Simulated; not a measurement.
Si under load (space group Fd-3m), r2SCAN with spin-orbit coupling, rigid bands. Condition of this run: hydrostatic pressure of 1.8 GPa (compression positive) (the target of the relaxation). Band gap 0.71 eV, N_c = 2.97e19 cm⁻³ and N_v = 2.00e19 cm⁻³ at 300 K, conductivity masses of 0.280 mₑ (electrons) and 0.348 mₑ (holes). Take k_BT = 0.02585 eV.

Problem. Find the intrinsic carrier density and the intrinsic Fermi level.

Solution. n_i = √(N_c N_v) exp(−E_g/2k_BT) = 2.44e19 × exp(−13.73) = 2.6e13 cm⁻³. The level lies (k_BT/2) ln(N_v/N_c) = -5 meV from mid-gap (positive towards the conduction band). Each 0.1 eV added to the gap lowers n_i by a factor of 6.9.

Problem. A film of it is 3 nm thick. Estimate the confinement energies in an infinite well.

Solution. ħ²π²/(2m t²) = 0.376 eV·nm²/(m/mₑ × t²) gives 149 meV for electrons and 120 meV for holes, so the gap would widen to about 0.98 eV. Finite barriers and nonparabolic bands lower this, and with several valleys or bands the heaviest mass along the normal sets the lowest level, not this average.

Problem. What thermal injection velocity √(2k_BT/πm) limits a ballistic channel?

Solution. 1.02e7 cm/s for electrons and 9.12e6 cm/s for holes, a ratio of √(m_h/m_e) = 1.11, for dilute carriers.

Rigid bands with the computed gap; masses take one relaxation time for all states. Geometry: cell and atoms relaxed with PBEsol.
